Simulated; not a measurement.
**How far PBE and r2SCAN part for GaCuSe2, Cu → Cd**

Consider GaCuSe2 in the chalcopyrite structure (space group I-42d, No. 122; a = 5.672 Å, c = 11.263 Å).

(Cell as relaxed with PBE.)

Levels (PAW, earlier PAW set): PBE (420 eV, without spin-orbit coupling); r2SCAN (500 eV, no spin-orbit coupling).

Each level relaxes its own structure.

```json
[
 {"base": "volume per atom", "PBE": "22.65 Å³", "r2SCAN": "21.81 Å³"},
 {"base": "lattice parameter a", "PBE": "5.672 Å", "r2SCAN": "5.608 Å"},
 {"base": "band gap", "PBE": "zero", "r2SCAN": "0.57 eV"}
]
```

Now apply this change: Cd takes the place of Cu on all its sites, then cell and atoms are relaxed.

| quantity | PBE | r2SCAN |
|---|---|---|
| lattice parameter a | 6.093 Å | ? |
| band gap | zero | ? |
| c/a ratio | 2.084 | ? |

Problem. What does r2SCAN give?

Solution. 
- lattice parameter a, r2SCAN: 5.980 Å
- band gap, r2SCAN: zero
- c/a ratio, r2SCAN: 2.125

PBE's lattice parameter a lies 0.113 Å above r2SCAN's (1.9 %); PBE's c/a ratio lies 0.0416 below r2SCAN's; the two agree on the band gap. Neither level is exact; r2SCAN is the comparison here, not a measurement.

Whether these cells are dynamically stable was not tested. As relaxed here, CdGaSe2 is a hypothetical phase, not in the database extracts checked. The final runs are not spin-polarised. A zero or small gap of GaCuSe2 can be the functional's error rather than a property of the material.
